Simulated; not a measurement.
**Ru vacancy (RuAl (Pm-3m) host)**

Computed with PBE, PAW (plane waves to 420 eV). Details: 54-site cell; 4×4×4 shifted k-points; start: the Ru site; finite-size errors of tenths of an eV; the relaxation kept the symmetry of the starting site.

Neighbours after relaxation, in Å: of the emptied site: Al 2.56, Al 2.56, Al 2.56, Al 2.56, Al 2.56, Al 2.56, Al 2.56, Al 2.56 (the shell may go on).

Formation energies E_f are those of the neutral cell. Chemical conditions: Al-rich (Δμ(Ru) = -0.44 eV, bounded by Al3Ru2 (I4/mmm); only phases computed here count, gases as isolated molecules at 0 K); Ru-rich (Δμ(Ru) = 0.00 eV; only phases computed here count, gases as isolated molecules at 0 K). Reference phases: Ru: hcp Ru.

```csv
charge,moment (μB),point group,largest move off a lattice site (Å),"E_f, Al-rich (eV)","E_f, Ru-rich (eV)"
0,not spin-polarised,Oh,0.05,1.28,1.72
```

Point groups are those of the whole cell at tolerances of 0.03 and 0.1 Å ("near" where only the looser one holds); none is given for unsettled states.

All states together cost roughly 3 core-minutes.
